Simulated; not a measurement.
**(Si,Ge): GeSi**

A 32-atom cell of (Si,Ge) started in the diamond structure, site fractions Si 0.500, Ge 0.500, short-range order +0.31 in the first shell of the mixed sites (0 is random, a negative value favours unlike neighbours), space group P1 at the end.

The mixing enthalpy is taken against the end members in the diamond type, relaxed in the same cell and mesh.

Method: PBE (plane waves to 420 eV, PAW). No spin–orbit coupling; PBE gaps are too small against experiment. Its k-point mesh 3×3×3, Fermi–Dirac width 0.01 eV.

volume per atom: 21.98 Å³
Ge–Si bonds: 2.427 Å on average, from 2.410 to 2.437 (22)
Ge–Ge bonds: 2.470 Å on average, from 2.461 to 2.482 (21)
Si–Si bonds: 2.383 Å on average, from 2.368 to 2.402 (21)
mixing enthalpy per site of the mixed sublattice: 15 meV
departure of the mean lattice parameter from Vegard's line: -0.2 %
PBE gap over the mesh and listed points off it: 0.53 eV

```yaml
crystal:
  lattice:
    - [-5.60201, 5.60175, 5.60260]
    - [5.60012, -5.60544, 5.60439]
    - [5.60111, 5.60454, -5.60629]
  atoms:
    - { symbol: Ge, position: [0.99945, 0.24598, 0.75068] }
    - { symbol: Si, position: [0.99390, 0.49986, 0.49497] }
    - { symbol: Ge, position: [0.99720, 0.74204, 0.24741] }
    - { symbol: Ge, position: [0.24621, 0.00015, 0.75241] }
    - { symbol: Si, position: [0.99989, 0.00525, 0.00006] }
    - { symbol: Ge, position: [0.25594, 0.25715, 0.49935] }
    - { symbol: Si, position: [0.25155, 0.49912, 0.25584] }
    - { symbol: Si, position: [0.50572, 0.75032, 0.74967] }
    - { symbol: Ge, position: [0.24840, 0.74869, 0.99770] }
    - { symbol: Ge, position: [0.50162, 0.99464, 0.50189] }
    - { symbol: Si, position: [0.50037, 0.25804, 0.25462] }
    - { symbol: Si, position: [0.74564, 0.50068, 0.74520] }
    - { symbol: Si, position: [0.50176, 0.50015, 0.99677] }
    - { symbol: Si, position: [0.74740, 0.74684, 0.50377] }
    - { symbol: Ge, position: [0.75001, 0.99966, 0.24329] }
    - { symbol: Si, position: [0.75440, 0.25018, 0.00508] }
    - { symbol: Ge, position: [0.25497, 0.49910, 0.00621] }
    - { symbol: Ge, position: [0.25057, 0.74463, 0.74330] }
    - { symbol: Ge, position: [0.24910, 0.99994, 0.49978] }
    - { symbol: Ge, position: [0.50557, 0.25497, 0.00571] }
    - { symbol: Si, position: [0.25020, 0.25147, 0.24576] }
    - { symbol: Si, position: [0.50552, 0.50604, 0.75336] }
    - { symbol: Si, position: [0.50032, 0.74300, 0.50111] }
    - { symbol: Si, position: [0.75082, 0.00034, 0.99385] }
    - { symbol: Ge, position: [0.50030, 0.00645, 0.25039] }
    - { symbol: Ge, position: [0.75039, 0.25534, 0.75616] }
    - { symbol: Si, position: [0.74854, 0.50082, 0.50031] }
    - { symbol: Ge, position: [0.99375, 0.75071, 0.99439] }
    - { symbol: Ge, position: [0.74582, 0.74594, 0.25185] }
    - { symbol: Si, position: [0.99307, 0.99388, 0.74957] }
    - { symbol: Ge, position: [0.00052, 0.25473, 0.49911] }
    - { symbol: Si, position: [0.00108, 0.49388, 0.25043] }
```
